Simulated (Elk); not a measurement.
Worked example: self-consistent single point of diamond-type α-Sn (lowered to R-3m by one displaced atom, 2 atoms in the cell) in Elk.

Method: PBE, all-electron FP-LAPW, Elk's shipped species files, LAPW+lo basis (Elk 10.2.4).

```
CELL_PARAMETERS angstrom
      0.00000     3.25423     3.25423
      3.25423     0.00000     3.25423
      3.25423     3.25423     0.00000
ATOMIC_POSITIONS crystal
  Sn 0.00443 0.00443 0.00443
  Sn 0.25000 0.25000 0.25000
```

Reference input (self-consistent single point, DFT, PBE, all-electron FP-LAPW, Elk's shipped species files, LAPW+lo basis): xctype = 20; rgkmax = 8; stype = 3; swidth = 0.000734986 Ha; ngridk = 3 3 3; gmaxvr = 14 1/bohr; nxoapwlo = 1; rmtscf = 0.95. This run's input differs from it in these lines:

```diff
@@ -24,2 +24,8 @@
 
+epspot
+  3.7e-16
+
+epsengy
+  3.7e-14
+
 avec
```

Log, with long lists cut:

```
│ Self-consistent loop started │
│ Loop number : 1 │
 total energy                :     -12364.4048133
│ Loop number : 2 │
 total energy                :     -12364.3900720
RMS change in Kohn-Sham potential (target) :   0.9913672530E-01 (  0.3700000000E-15)
Absolute change in total energy (target)   :   0.1474127744E-01 (  0.3700000000E-13)
│ Loop number : 3 │
 total energy                :     -12364.0520888
RMS change in Kohn-Sham potential (target) :   0.9343634113E-01 (  0.3700000000E-15)
Absolute change in total energy (target)   :   0.3416685608     (  0.3700000000E-13)
│ Loop number : 4 │
   [... lines left out ...]
Absolute change in total energy (target)   :   0.1179960236E-06 (  0.3700000000E-13)
│ Loop number : 198 │
 total energy                :     -12358.3189917
RMS change in Kohn-Sham potential (target) :   0.3157765351E-08 (  0.3700000000E-15)
Absolute change in total energy (target)   :   0.7629205356E-07 (  0.3700000000E-13)
│ Loop number : 199 │
 total energy                :     -12358.3189917
RMS change in Kohn-Sham potential (target) :   0.3203860713E-08 (  0.3700000000E-15)
Absolute change in total energy (target)   :   0.1147145667E-06 (  0.3700000000E-13)
│ Loop number : 200 │
Reached self-consistent loops maximum

Energies :
 Fermi                       :     0.180112231915
 total energy                :     -12358.3189916

Density of states at Fermi energy :    85.29507800
 (states/Hartree/unit cell)

Estimated indirect band gap :   0.6873921962E-02
 from k-point      1 to k-point      2
Estimated direct band gap   :   0.8535274104E-02
 at k-point      1

Charges :
 core                        :    60.00000000
 valence                     :    40.00000000
 interstitial                :    4.205020855
 muffin-tins (core leakage)
  species :    1 (Sn)
   atom    1                 :    47.89748957     (  0.1464329684E-03)
   atom    2                 :    47.89748957     (  0.1464329684E-03)
 total in muffin-tins        :    95.79497914
 total calculated charge     :    99.99616169
 total charge                :    100.0000000
 error                       :   0.3838311280E-02

│ Self-consistent loop stopped │
```

The run ended unconverged after 200 iterations: the thresholds lie below the numerical noise. With the default thresholds it converges in 15 iterations to the same energy. The gap estimates and the density of states at the Fermi energy belong to the coarse 3×3×3 mesh and narrow smearing; they are not converged properties of α-Sn.

The starting cell has typed, rounded lattice constants, without a prior relaxation at this level. Its lattice was rescaled by up to half a per cent. One atom was moved a little off its site on purpose. Values depend on the basis (sphere radii, cutoffs, local orbitals), which need not be converged.

Cost on one core of a shared machine: roughly 2 min.
